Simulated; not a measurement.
**fcc Pd (1 1 1) on wurtzite ZnO (1 0 0) (film strained to the substrate, started from cuts of the bulks and a machine-learned relaxation; slabs Zn30O30 and Pd32, which can lie off the formulas)**

A periodic stack without vacuum, fcc Pd (1 1 1) on wurtzite ZnO (1 0 0) (film strained to the substrate, started from cuts of the bulks and a machine-learned relaxation; slabs Zn30O30 and Pd32, which can lie off the formulas): substrate slab Zn30O30, film Pd32, surface cells [[0, -1], [3, -1]] and [[0, -2], [4, -4]], film strained by -5.1 and +1.8 %, outermost planes OZn/OZn and Pd/Pd as cut, which need not be the usual terminations and can put a slab off its formula.

The start was prepared with a machine-learned potential, and the result is one local minimum, with the in-plane cell held and forces under 0.04 eV/Å; the film can end far from its bulk form.

Method: PBE (plane waves to 420 eV, PAW). No spin–orbit coupling; the runs are not spin-polarised; PBE gaps are too small against experiment. Its k-point mesh 6×3×1, Fermi–Dirac width 0.05 eV.

The interface area is 52.1 Å² and the period comes out as 24.22 Å. The heights between the nearest atoms of the two slabs at the two interfaces comes out as 1.28 and 0.94 Å, the Pd–Zn contacts across the interfaces within 1.22 times the sum of covalent radii is 22, mean 2.71 Å and the O–Pd contacts across the interfaces within 1.22 times the sum of covalent radii comes out as 9, mean 2.14 Å. The estimate of the barrier is withheld, since the Fermi level falls at or inside a band of the host, which a slab this thin can't settle.

```
CELL_PARAMETERS angstrom
      5.29353     0.00006    -0.05295
      5.29341     9.83856    -0.05413
      1.07796     0.27369    24.21081
ATOMIC_POSITIONS crystal
  Zn 0.95380 0.55170 0.03974
  Zn 0.49923 0.96929 0.04191
  Zn 0.23357 0.27111 0.04197
  Zn 0.38872 0.59009 0.11402
  Zn 0.04196 0.92309 0.11530
  Zn 0.72367 0.25422 0.11738
  O  0.57045 0.55858 0.03928
  O  0.20499 0.91017 0.04206
  O  0.87885 0.25229 0.04174
  O  0.00792 0.58988 0.11572
  O  0.65718 0.93024 0.11571
  O  0.34102 0.25693 0.11958
  Zn 0.04088 0.42453 0.15774
  Zn 0.70341 0.75754 0.15301
  Zn 0.36950 0.09101 0.15896
  Zn 0.53300 0.42137 0.23418
  Zn 0.19835 0.75306 0.23302
  Zn 0.86685 0.08577 0.23524
  O  0.66611 0.42238 0.15614
  O  0.32910 0.75416 0.15474
  O  0.99824 0.08589 0.15697
  O  0.15348 0.42150 0.23500
  O  0.81713 0.75465 0.23166
  O  0.48676 0.08691 0.23576
  Zn 0.19310 0.25371 0.27421
  Zn 0.85774 0.58874 0.27301
  Zn 0.52908 0.91709 0.27358
  Zn 0.68368 0.25123 0.35111
  Zn 0.34826 0.58609 0.35172
  Zn 0.02058 0.91503 0.35188
  O  0.81531 0.25299 0.27304
  O  0.47997 0.58726 0.27336
  O  0.15007 0.91692 0.27344
  O  0.30535 0.25090 0.35196
  O  0.97028 0.58502 0.35102
  O  0.64010 0.91626 0.35153
  Zn 0.34941 0.08215 0.39106
  Zn 0.01123 0.41736 0.39051
  Zn 0.67965 0.74928 0.39153
  Zn 0.83770 0.08150 0.46681
  Zn 0.49685 0.41473 0.46740
  Zn 0.16848 0.74912 0.47161
  O  0.96945 0.08298 0.38941
  O  0.63229 0.41699 0.39016
  O  0.30019 0.74921 0.39247
  O  0.45996 0.08194 0.46901
  O  0.12041 0.41417 0.46855
  O  0.79587 0.74548 0.46878
  Zn 0.51481 0.91259 0.51026
  Zn 0.16083 0.24812 0.50908
  Zn 0.83179 0.58079 0.50986
  Zn 0.98797 0.95023 0.58365
  Zn 0.66334 0.23025 0.58358
  Zn 0.35381 0.54838 0.58443
  O  0.13490 0.91746 0.50668
  O  0.78136 0.24768 0.50734
  O  0.45456 0.57685 0.50906
  O  0.70319 0.88964 0.57951
  O  0.28615 0.23270 0.58543
  O  0.96928 0.55967 0.58427
  Pd 0.17926 0.35309 0.66487
  Pd 0.67015 0.36293 0.66653
  Pd 0.17427 0.61298 0.67953
  Pd 0.68484 0.60832 0.65119
  Pd 0.18275 0.85619 0.67619
  Pd 0.67071 0.86094 0.66190
  Pd 0.16420 0.10946 0.63845
  Pd 0.68349 0.10149 0.67539
  Pd 0.82202 0.20320 0.76483
  Pd 0.31459 0.20619 0.76232
  Pd 0.81683 0.46022 0.75894
  Pd 0.32769 0.44708 0.76688
  Pd 0.80319 0.71360 0.76217
  Pd 0.32113 0.70107 0.76869
  Pd 0.82311 0.95361 0.76923
  Pd 0.31714 0.96203 0.76146
  Pd 0.44580 0.05522 0.85845
  Pd 0.95562 0.04672 0.86478
  Pd 0.46084 0.29679 0.86337
  Pd 0.95477 0.29973 0.85653
  Pd 0.46610 0.54013 0.86276
  Pd 0.95398 0.55154 0.85586
  Pd 0.45843 0.79689 0.85883
  Pd 0.96359 0.79750 0.86218
  Pd 0.07771 0.89651 0.96515
  Pd 0.58372 0.89254 0.94698
  Pd 0.04470 0.15640 0.95795
  Pd 0.56355 0.14277 0.96148
  Pd 0.06392 0.39853 0.94913
  Pd 0.51808 0.40303 0.00043
  Pd 0.08608 0.63935 0.95299
  Pd 0.56898 0.64741 0.95657
```
